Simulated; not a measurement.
Base system: PtS2 in the CdI2 type structure (space group P-3m1, No. 164; layered, stacked along the Cartesian z axis).

```yaml
crystal:
  lattice:
    - [3.58361, 0.00000, 0.00000]
    - [-1.79180, 3.10349, 0.00000]
    - [0.00000, 0.00000, 4.65640]
  atoms:
    - { symbol: Pt, position: [0.00000, 0.00000, 0.00000] }
    - { symbol: S, position: [0.66667, 0.33333, 0.25900] }
    - { symbol: S, position: [0.33333, 0.66667, 0.74100] }
```

Level of theory: PBE-D3(BJ)/PAW, no spin-orbit coupling.

One change was made to it. Results:

| quantity | base | after |
|---|---|---|
| volume per atom | 17.26 Å³ | 15.97 Å³ |
| c/a ratio | 1.299 | 1.225 |
| band gap | zero | zero |

**Question.** Which of these changes matches the shifts?
A. pressure −1 GPa
B. pressure 10 GPa
C. pressure 5 GPa

**Answer.** C, pressure 5 GPa. For comparison, the volume per atom in the other runs: pressure −1 GPa gives 17.82 Å³; pressure 10 GPa gives 15.27 Å³.

Spin-orbit coupling, missing from the scalar runs, can matter with Pt. Load acts through the strain it causes; cell and atoms are relaxed under it. Whether these cells are dynamically stable was not tested. No other phases were tried under pressure. The final runs are not spin-polarised. The zero or small gap of PtS2 can change with the level of theory.
